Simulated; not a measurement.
The reference is an 18-atom supercell of NbSi2 (space group P6_222, No. 180) at its relaxed geometry.

```
CELL_PARAMETERS angstrom
      7.21562    -4.16594     0.00000
      2.40521     4.16594     0.00000
      0.00000     0.00000     6.61827
ATOMIC_POSITIONS crystal
  Nb 0.25000 0.25000 0.00000
  Nb 0.75000 0.75000 0.00000
  Nb 0.00000 0.50000 0.33333
  Nb 0.50000 0.00000 0.33333
  Nb 0.75000 0.25000 0.66667
  Nb 0.25000 0.75000 0.66667
  Si 0.92035 0.23896 0.00000
  Si 0.42035 0.73896 0.00000
  Si 0.34069 0.50000 0.33333
  Si 0.84069 0.00000 0.33333
  Si 0.92035 0.76104 0.66667
  Si 0.42035 0.26104 0.66667
  Si 0.07965 0.76104 0.00000
  Si 0.57965 0.26104 0.00000
  Si 0.65931 0.50000 0.33333
  Si 0.15931 0.00000 0.33333
  Si 0.07965 0.23896 0.66667
  Si 0.57965 0.73896 0.66667
```

The values are results of PBE/PAW, spin-orbit coupling left out, earlier PAW set, not measurements.

One neutral defect a cell, atoms relaxed at fixed cell.

One change was made to it. Results:

| quantity | base | after |
|---|---|---|
| largest displacement of a host atom from its site in the perfect cell | – | 0.38 Å |
| pressure | 0.0 GPa | 0.5 GPa |

Task: Which change produced these results?
A) Si on a Nb site (antisite)
B) Pb on a Si site
C) V on a Nb site

Result: A, Si on a Nb site (antisite). For comparison, the largest displacement of a host atom from its site in the perfect cell in the other runs: V on a Nb site gives 0.06 Å; Pb on a Si site gives 0.17 Å.

Other magnetic orders, which the real material may have, were not ruled out. The cell is small, so the values are those of an ordered compound at a high defect concentration; dilute-limit values will differ. Pb on a Si site started from the unshaken host positions, which have no symmetry left in this cell once Pb is in; the others started slightly shaken. Starting moments died away, wholly or in part, for V on a Nb site; another magnetic solution may exist. Spin-polarised in the final run: V on a Nb site; the other runs are not. An odd electron count without spin: Nb5Si13.
